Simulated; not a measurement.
Take ZnS (space group R3m, No. 160; a = 3.784 Å, c = 27.900 Å (hexagonal axes)) as the base.

Now apply this change: every lattice vector is stretched by 0.98 %; the atoms relax in the strained cell.

Levels (PAW): PBEsol (420 eV, no spin-orbit coupling); HSE06 (420 eV, spin-orbit coupling left out).

The geometry is relaxed with PBEsol.

* **PBEsol lowest conduction level above the VBM at special points**: Γ 2.00 eV; T 3.03 eV; L 3.19 eV

Q: Predict the lowest conduction level above the VBM at special points from HSE06.

A: The lowest conduction level above the VBM at special points becomes Γ 3.37 eV; T 4.40 eV; L 4.44 eV (PBEsol: Γ 2.00 eV; T 3.03 eV; L 3.19 eV).

Single points use the geometry relaxed with PBEsol. The levels and masses belong to the bands next to the band gap. No phonon test of stability was made. This is not the structure that ZnS has at room temperature and ambient pressure.
